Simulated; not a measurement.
Start from AlP in the zinc blende structure (space group F-43m, No. 216; a = 5.479 Å). Axes: x, y, z lie along the cube axes.

Method: r2SCAN (PAW; 500 eV plane waves; no SOC).

For the base:

The electron mass is 0.76 mₑ along k, 0.25 mₑ across (at X) and the band gap is 1.93 eV.

Perturbation: uniaxial strain ε_yy = −2.10 %, all other strain components held at zero; the atoms relax in the strained cell.

Task: How does this affect the electron mass?

Result: The electron mass becomes 0.74 mₑ along k, 0.25 mₑ across (at X) (base: 0.76 mₑ along k, 0.25 mₑ across (at X)).

Task: What happens to the band gap?

Result: The band gap falls by 0.19 eV (1.93 eV → 1.74 eV).

Effective masses come from finite differences of ±0.01 Å⁻¹. Along k means along the line from Γ to the band edge. Stability against distortions was not tested.
